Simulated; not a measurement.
Results of PBEsol (PAW) for TeO2 (P4₁2₁2, No. 92).

Settings: plane-wave cutoff 520 eV, 8×8×6 k mesh (along the axes of the cell as run), Fermi–Dirac smearing 0.01 eV, scalar-relativistic PAW data made under PBE.

Cell (relaxed at this level):

```cif
data_O8Te4
_chemical_formula_sum 'Te4 O8'
_space_group_name_H-M_alt 'P 1'
_space_group_IT_number 1
_cell_length_a 4.83772
_cell_length_b 4.83772
_cell_length_c 7.46939
_cell_angle_alpha 90.000
_cell_angle_beta 90.000
_cell_angle_gamma 90.000
loop_
_space_group_symop_operation_xyz
  'x, y, z'
loop_
_atom_site_label
_atom_site_type_symbol
_atom_site_fract_x
_atom_site_fract_y
_atom_site_fract_z
_atom_site_occupancy
Te1 Te 0.52060 0.47940 0.75000 1
Te2 Te 0.97940 0.97940 0.50000 1
Te3 Te 0.47940 0.52060 0.25000 1
Te4 Te 0.02060 0.02060 0.00000 1
O1 O 0.25032 0.14166 0.80717 1
O2 O 0.35834 0.75032 0.05717 1
O3 O 0.74968 0.85834 0.30717 1
O4 O 0.64166 0.24968 0.55717 1
O5 O 0.75032 0.35834 0.94283 1
O6 O 0.85834 0.74968 0.69283 1
O7 O 0.24968 0.64166 0.44283 1
O8 O 0.14166 0.25032 0.19283 1
```

What does this level give for the band gap, Γ–Γ gap and bulk modulus B0?


band gap: 2.87 eV (on the SCF k mesh)
Γ–Γ gap: 3.49 eV
bulk modulus B0: 42.7 GPa

Note: the bulk modulus is −V dP/dV from two relaxed cells at ±2 % in volume.

Spin–orbit coupling is not included.

Computed values are for the static lattice.
